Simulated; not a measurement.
## Input and output of a self-consistent single point for Fe₃Pt (Pm-3m, 4 atoms in the cell) (unnamed code)

Method: PBEsol, default PAW files made with PBE (plane waves; the unnamed code).

Input:

Unnamed-code input:
```yaml
# Fe3Pt
crystal:
  lattice:
    - [3.730000, 0.000000, 0.000000]
    - [0.000000, 3.730000, 0.000000]
    - [0.000000, 0.000000, 3.730000]
  atoms:
    - { symbol: Fe, position: [0.000000, 0.500000, 0.500000], spin: 4.0 }
    - { symbol: Fe, position: [0.500000, 0.000000, 0.500000], spin: 4.0 }
    - { symbol: Fe, position: [0.500000, 0.500000, 0.000000], spin: 4.0 }
    - { symbol: Pt, position: [0.000000, 0.000000, 0.000000] }
kpoints:
  mp_grid:
    grid: [6, 6, 6]
hamiltonian:
  xc: pbesol
  pseudopotentials:
    kind: paw
magnetization:
  spin_polarized: true
scf:
  occupations:
    method: gaussian
    width: 0.2
output:
  forces: true
  eigenvalues: true
  stress: true
```

Log, with long lists cut:

```
WARN basis.ecutwfc = 420 eV, the default
WARN dft: RAYON_NUM_THREADS=1 ignored (pool sized by the plan → 1); use --threads N
Pseudopotentials: kind: paw
Pseudopotential: Fe, paw, valence charge 16
Pseudopotential: Pt, paw, valence charge 18
Crystal: 4 atoms, lattice volume = 51.895 Å³
Basis set: ecut = 420 eV, 1021 PW (Γ), exchange–correlation on 50×50×50 points (8 copies of the dense FFT grid, shifted against one another)
Bands: 47, of which v1, the nominal top of the filled ones, is band 33 counted from 1 (32 counted from 0)
Symmetry: 48 space group operations
Space group: Pm-3m (ITA 221), of the structure as read, at distance tolerance 3.7e-5 Å
Magnetic group: BNS 221.92 (UNI 1594), of the structure as read, at distance tolerance 3.7e-5 Å
k-points: 20 of 216
PAW frozen core: Fe, regenerated for the run's functional, and the local potential with it
PAW frozen core: Pt, regenerated for the run's functional, and the local potential with it
Initial density: superposition of atomic densities (chi_scale 0.1, normalization cell)
Starting moments: Σ|m| = 12 μB on 3 of 4 sites
Initial wavefunctions: pseudopotential atomic-orbital guess
Eigensolver: davidson
Functional: x = pbesol(κ = 0.804, μ = 0.12345679012345678), c = pbesol(β = 0.046)
SCF iter   1: F=—  HF=-25731.796568 eV  |F-HF|=—  |Δ(HF+E_count)|=         —  Δρ=1.41e-1 (↑1.41e-1 ↓1.08e-1)  dr2=1.04e1  dr2_m=5.70e0  M=7.632 μB ∫|m|=7.812 μB  β_m=0.30  ethr=3.10e-3  ⟨swp⟩=6.0  Hψ=6164  notcnv=0  defer=14
Mixer restart at iter 1: flushing history
all-band conjugate gradients solve this SCF's bands
preconditioner: auto → Kerker (q_TF=auto, 2.840 Å⁻¹)
spin=Collinear: Kerker preconditioning applied to the charge; magnetization (m = ρ↑ − ρ↓) channel mixes plain (no charge-response kernel on spin).
SCF iter   2: F=—  HF=-25730.034539 eV  |F-HF|=—  |Δ(HF+E_count)|=    1.76e0  Δρ=6.14e-2 (↑6.14e-2 ↓5.80e-2)  dr2=2.57e0  dr2_m=1.28e0  M=8.474 μB ∫|m|=8.650 μB  β_m=0.43  ethr=3.10e-3  ⟨swp⟩=2.2  Hψ=2938  notcnv=0  defer=175
SCF iter   3: F=—  HF=-25730.222481 eV  |F-HF|=—  |Δ(HF+E_count)|=   1.88e-1  Δρ=1.95e-2 (↑1.61e-2 ↓1.95e-2)  dr2=9.35e-2  dr2_m=1.31e-1  M=8.652 μB ∫|m|=8.899 μB  β_m=0.58  ethr=3.10e-3  ⟨swp⟩=2.0  Hψ=2817  notcnv=0  defer=174
SCF iter   4: F=—  HF=-25730.468446 eV  |F-HF|=—  |Δ(HF+E_count)|=         —  Δρ=9.59e-3 (↑3.57e-3 ↓9.59e-3)  dr2=6.61e-2  dr2_m=1.48e-2  M=8.519 μB ∫|m|=8.823 μB  β_m=0.58  ethr=1.42e-4  ⟨swp⟩=2.3  Hψ=3197  notcnv=0  defer=177
Mixer restart at iter 4: flushing history
SCF iter   5: F=—  HF=-25730.480034 eV  |F-HF|=—  |Δ(HF+E_count)|=   1.16e-2  Δρ=4.78e-3 (↑3.84e-3 ↓4.78e-3)  dr2=1.67e-2  dr2_m=6.62e-3  M=8.475 μB ∫|m|=8.789 μB  β_m=0.79  ethr=1.00e-4  ⟨swp⟩=2.0  Hψ=2323  notcnv=0  defer=180
SCF iter   6: F=—  HF=-25730.481380 eV  |F-HF|=—  |Δ(HF+E_count)|=   1.35e-3  Δρ=3.43e-3 (↑3.43e-3 ↓8.99e-4)  dr2=7.02e-3  dr2_m=9.21e-4  M=8.482 μB ∫|m|=8.806 μB  β_m=0.65  ethr=2.53e-5  ⟨swp⟩=2.5  Hψ=2998  notcnv=0  defer=180
SCF iter   7: F=—  HF=-25730.478372 eV  |F-HF|=—  |Δ(HF+E_count)|=   3.01e-3  Δρ=1.23e-3 (↑6.69e-4 ↓1.23e-3)  dr2=1.17e-3  dr2_m=7.53e-5  M=8.465 μB ∫|m|=8.791 μB  β_m=0.83  ethr=1.06e-5  ⟨swp⟩=2.1  Hψ=2851  notcnv=0  defer=180
SCF iter   8: F=—  HF=-25730.479172 eV  |F-HF|=—  |Δ(HF+E_count)|=   8.00e-4  Δρ=2.57e-4 (↑2.57e-4 ↓2.36e-4)  dr2=1.37e-4  dr2_m=2.52e-6  M=8.480 μB ∫|m|=8.806 μB  β_m=0.88  ethr=1.77e-6  ⟨swp⟩=2.0  Hψ=2636  notcnv=0  defer=180
SCF iter   9: F=—  HF=-25730.479170 eV  |F-HF|=—  |Δ(HF+E_count)|=   2.22e-6  Δρ=1.44e-4 (↑1.44e-4 ↓1.38e-4)  dr2=3.82e-5  dr2_m=3.36e-7  M=8.480 μB ∫|m|=8.806 μB  β_m=0.94  ethr=2.07e-7  ⟨swp⟩=1.2  Hψ=1978  notcnv=0  defer=180
SCF iter  10: F=—  HF=-25730.479166 eV  |F-HF|=—  |Δ(HF+E_count)|=   4.26e-6  Δρ=1.68e-5 (↑1.16e-5 ↓1.68e-5)  dr2=3.95e-7  dr2_m=1.54e-8  M=8.479 μB ∫|m|=8.806 μB  β_m=0.97  ethr=5.79e-8  ⟨swp⟩=2.0  Hψ=2254  notcnv=0  defer=180
SCF iter  11: F=—  HF=-25730.479166 eV  |F-HF|=—  |Δ(HF+E_count)|=   7.82e-8  Δρ=3.64e-6 (↑2.97e-6 ↓3.64e-6)  dr2=3.04e-8  dr2_m=5.18e-10  M=8.479 μB ∫|m|=8.806 μB  β_m=0.98  ethr=5.98e-10  ⟨swp⟩=2.0  Hψ=2538  notcnv=0  defer=180
SCF iter  12: F=-25730.479166 eV  HF=-25730.479166 eV  |F-HF|=6.11e-10  |Δ(HF+E_count)|=   3.92e-9  Δρ=1.04e-6 (↑1.04e-6 ↓6.00e-7)  dr2=9.87e-10  dr2_m=5.54e-11  M=8.479 μB ∫|m|=8.806 μB  ethr=4.61e-11  ⟨swp⟩=7.5  Hψ=7449  notcnv=0
SCF 1 converged in 12 iterations: F = -25730.479166 eV  dr2 = 9.87e-10
SCF converged after 12 iterations
Magnetization: 8.4794 μB (37.2397 up, 28.7603 down)
Absolute magnetization: 8.8071 μB (∫|ρ↑−ρ↓|, with the PAW one-centre terms)
Spin contamination: 0.1713 ħ² per cell (⟨S²⟩ above its minimum at these occupations)
Per-site moments (μB) at R_I (Å): [(2.7346550673432213, 1.0879721712031518), (2.734655067343223, 1.0879721712031518), (2.7346550673432204, 1.0879721712031518), (0.3867833948647821, 1.0879721712031518)]
Free energy (F): -25730.479166 eV
Harris-Foulkes:  -25730.479166 eV  (|F-HF|=6.11e-10)
Internal energy: -25730.385502 eV  (E = F + TS)
E sigma→0 (E₀):  -25730.432334 eV
Entropy (-TS):   -0.093663 eV (-23.416 meV/atom)
Fermi energy:    18.827349 eV
--- Per-component energies (eV) ---
  E_band       = -834.490838
  E_kinetic    = 1680.727006
  E_local      = -7952.405111  (includes V_loc(G=0)·N_el)
  E_nonlocal   = 870.684412
  E_hartree    = 3254.670636
  E_xc         = -609.083096
  E_vxc        = -753.201007  (∫ρ·V_xc dr)
  E_paw        = -13325.188559  (= ΣΔE_a)
  E_vpaw       = -1189.637569  (= ΣTr[D̂ρ^β])
  E_aug_tail   = 0.002175  (compensation charges beyond the density's cutoff)
  E_ewald      = -9650.617551
  E_core_change = 0.824586  (= ΣΔE_core)
  E_smearing   = -0.093663  (= −TS)
  E_closure    = 0.000000  (closes the sum)
  Σ components = -25730.479166   (vs F -25730.479166, Δ=0.00e0)
--- Forces (eV/Å), atoms counted from 1 ---
  atom   1  Fe     0.00000000     0.00000000     0.00000000
   [... zero for the other atoms too ...]
  max |Σ_I F_I| component: 1.15e-28 eV/Å
--- Stress (GPa, compression-positive) ---
       -7.674020      -0.000000       0.000000
       -0.000000      -7.674020       0.000000
       -0.000000       0.000000      -7.674020
  P = ⅓ Tr σ = -7.6740 GPa (-76.740 kbar)
  The stress holds the Pulay correction. Without it, at fixed plane waves, as pw.x and ABINIT print it: P = -7.7530 GPa
--- Band table (eV; the first three rows and the last of 40) ---
  k-point 0 ↑: bands = ["-79.8560", "-69.2882", "-69.2469", "-69.2469", "-35.5478", "-35.5478", "-35.5478", "-35.4681", "-35.4681", "-35.4681", "-35.3046", "-35.3046", "-35.3046", "-34.0338", "-34.0338", "-34.0338", "9.6885", "12.7354", "12.7354", [...]
  k-point 1 ↑: bands = ["-79.8559", "-69.2858", "-69.2493", "-69.2468", "-35.5403", "-35.5403", "-35.5370", "-35.4702", "-35.4702", "-35.4687", "-35.3130", "-35.3082", "-35.3082", "-34.0396", "-34.0359", "-34.0359", "10.0375", "12.9085", "12.9252", [...]
  k-point 2 ↑: bands = ["-79.8559", "-69.2795", "-69.2556", "-69.2468", "-35.5214", "-35.5214", "-35.5121", "-35.4781", "-35.4781", "-35.4697", "-35.3329", "-35.3157", "-35.3157", "-34.0513", "-34.0400", "-34.0400", "10.9870", "13.2126", "13.3117", [...]
  k-point 19 ↓: bands = ["-79.6066", "-66.1306", "-66.1306", "-66.1306", "-33.7859", "-33.7859", "-33.7859", "-32.5044", "-32.4546", "-32.4546", "-32.4546", "-32.3160", "-32.3160", "-32.3160", "-32.2509", "-32.2509", "13.5576", "13.5576", "13.5576", [...]
```

The run converged in 12 iterations.

The starting cell comes from a database of published, mostly measured structures (it also holds non-ambient and calculated ones), without a prior relaxation at this level. Spin-orbit coupling is off. The magnetic order is the one reached from the typed start; others were not searched systematically. With a pressure of about -8 GPa the cell is away from its equilibrium volume at this level. The unnamed code's pressure includes its estimate of the finite-basis (Pulay) stress.
